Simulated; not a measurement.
```xyz
18
Lattice="2.7967 0.0000 0.0000 -1.3984 2.4221 0.0000 0.0000 0.0000 41.7095" Properties=species:S:1:pos:R:3 pbc="T T T"
Pt     0.0000     0.0000     0.0183
Pt     0.0000     3.2294     2.3439
Pt     0.0000     1.6147     4.6426
Pt     0.0000     0.0000     6.9434
Pt     0.0000     3.2294     9.2421
Pt     0.0000     1.6147    11.5677
Pt     0.0000     3.2294    13.9215
Pt     0.0000     1.6147    16.2471
Pt     0.0000     0.0000    18.5457
Pt     0.0000     3.2294    20.8466
Pt     0.0000     1.6147    23.1452
Pt     0.0000     0.0000    25.4708
Pt     0.0000     1.6147    27.8246
Pt     0.0000     0.0000    30.1502
Pt     0.0000     3.2294    32.4489
Pt     0.0000     1.6147    34.7497
Pt     0.0000     0.0000    37.0484
Pt     0.0000     3.2294    39.3740
```

Computed with PBE (plane waves to 420 eV, PAW). No spin–orbit coupling. Its k-point mesh 27×27×3, Fermi–Dirac width 0.1 eV.

### Question
Which polytype is this, and how does it compare with the cubic form?

### Answer
Pt 18R (hcccch), stacking ACBACBCBACBABACBAC, hexagonality 33 %, space group R-3m (a stacking that need not occur in nature); +20 meV/atom against 3C, layer spacing over a = 0.8285 (ideal 0.8165).
